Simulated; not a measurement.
Several settings converged on Nb (Im-3m, 1 atom in the cell)

```yaml
crystal:
  lattice:
    - [-1.65825, 1.65825, 1.65825]
    - [1.65825, -1.65825, 1.65825]
    - [1.65825, 1.65825, -1.65825]
  atoms:
    - { symbol: Nb, position: [0.00000, 0.00000, 0.00000] }
```

Base method: PBE, PAW files (plane waves).

Base settings: basis.ecutwfc = 30.9 Ry; kpoints.mp_grid.grid = 14 14 14; hamiltonian.xc = pbe; hamiltonian.pseudopotentials = {kind: paw} (the program's default PAW files); scf.occupations.method = fermi_dirac; scf.occupations.width = 0.0073 Ry.

The count of work is k-points × plane waves × bands × iterations; it is no time. Core times come from one kind of shared machine, to one figure; runs under 30 s give none.

**The q mesh of the phonons**

In this ladder: kpoints.mp_grid.grid = 12 12 12; phonons.method = dfpt.

Only quantities that move along the ladder and can be compared are tabulated.

Thermal sums run over frequencies interpolated from this q mesh.

```tsv
phonons.qmesh	zero-point energy (meV/atom)	vibrational free energy at 300 K (meV/atom)	core time / last (rough)
2 2 2	30.06	-19.69	–
3 3 3	26.95	-28.67	0.1
4 4 4	27.17	-29.76	0.3
6 6 6	27.19	-29.69	1
```

Coarsest phonons.qmesh that holds the vibrational free energy at 300 K within 0.5 meV/atom of the last step, with all finer ones: 4 4 4, at about 0.3 of the last step's time; the step before is off by 1.0 meV/atom.

Coarsest phonons.qmesh that holds the zero-point energy within 1 meV/atom of the last step, with all finer ones: 3 3 3, at about 0.1 of the last step's time; the step before is off by 2.9 meV/atom.

**The size of a vacancy's supercell**

On Nb (Im-3m, 2 atoms in the cell), and larger cells.

Steps: 2 x 1 x 1 supercell, one Nb atom taken out, nothing relaxed; 2 x 2 x 1 supercell, one Nb atom taken out, nothing relaxed; and so on, with the mesh thinned in proportion.

Only quantities that move along the ladder and can be compared are tabulated.

```tsv
atoms	unrelaxed vacancy energy (eV)	count of work / last
2	2.272	0.12
4	2.738	0.20
8	2.919	0.18
27	3.131	1.0
```

Smallest size that holds the unrelaxed vacancy energy within 0.1 eV: not settled: the last two steps still differ by 0.21 eV, over half the tolerance, so the ladder does not show it.

On the base run: the starting cell has typed, rounded lattice constants, without a prior relaxation at this level. Its lattice was rescaled by up to half a per cent. Spin polarisation is off.

Left out of this page: 1 run of the series stopped by limits of time or memory; 1 run of the series outside the window shown, repeating another row's setting, or not comparable.

Keys are those of the program.
